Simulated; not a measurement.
For cotunnite ZrO₂ (model structure), PBE (plane waves, PAW) gives:

- equilibrium volume per atom = 10.31 Å³/atom
- enthalpy of formation = -3.304 eV/atom

Q: What does r²SCAN (PAW) give for the same quantities?

A: 
- equilibrium volume per atom: 10.11 Å³/atom (decreases by 1.9 %)
- formation enthalpy: -3.658 eV/atom (moves by -0.354 eV/atom)

Changes are worked out from the printed values.

Unless a cell is named, each level is at its own relaxed cell (PBE 10.31, r²SCAN 10.11 Å³/atom).

The program's density-functional and Hartree–Fock values are scalar-relativistic unless marked +SOC, with PAW data made under PBE.

A model structure was made by putting elements into a prototype or built by hand; it is no filed structure, need not be a known phase, and can be a saddle point held by its symmetry.
